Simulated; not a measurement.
**(CdSe)2/(MgSe)2 wurtzite (10-10) superlattice on CdSe (MgSe held in this type, which need not be the stable form)**

A (10-10) superlattice of 2 layers of CdSe and 2 of MgSe (both in the wurtzite type), in-plane lattice that of CdSe; the cell holds Cd4Se8Mg4 (MgSe held in this type, which need not be the stable form).

Level of theory: PBE (plane waves to 420 eV, PAW). No spin–orbit coupling; PBE gaps are too small against experiment. Its k-point mesh 6×4×2, Fermi–Dirac width 0.01 eV.

- period: 14.70 Å
- in-plane lattice vector: 4.383 Å
- strain of bulk MgSe held on this lattice, in plane and along the normal: +2.95 and +4.23 %, then -3.34 %
- PBE gap of the superlattice over the mesh and listed points off it: 1.20 eV

```yaml
crystal:
  lattice:
    - [4.38321, 0.00000, 0.00000]
    - [0.00000, 7.15444, 0.00000]
    - [0.00000, 0.00000, 14.69523]
  atoms:
    - { symbol: Cd, position: [0.00000, 0.00190, 0.99896] }
    - { symbol: Se, position: [0.00000, 0.37893, 0.99970] }
    - { symbol: Cd, position: [0.50000, 0.50234, 0.08616] }
    - { symbol: Se, position: [0.50000, 0.87867, 0.08562] }
    - { symbol: Cd, position: [0.50000, 0.00234, 0.25773] }
    - { symbol: Se, position: [0.50000, 0.37867, 0.25827] }
    - { symbol: Cd, position: [0.00000, 0.50190, 0.34493] }
    - { symbol: Se, position: [0.00000, 0.87893, 0.34419] }
    - { symbol: Mg, position: [0.00000, 0.00074, 0.51063] }
    - { symbol: Se, position: [0.00000, 0.36991, 0.51635] }
    - { symbol: Mg, position: [0.50000, 0.50073, 0.59153] }
    - { symbol: Se, position: [0.50000, 0.87079, 0.58658] }
    - { symbol: Mg, position: [0.50000, 0.00073, 0.75237] }
    - { symbol: Se, position: [0.50000, 0.37079, 0.75731] }
    - { symbol: Mg, position: [0.00000, 0.50074, 0.83327] }
    - { symbol: Se, position: [0.00000, 0.86991, 0.82755] }
```
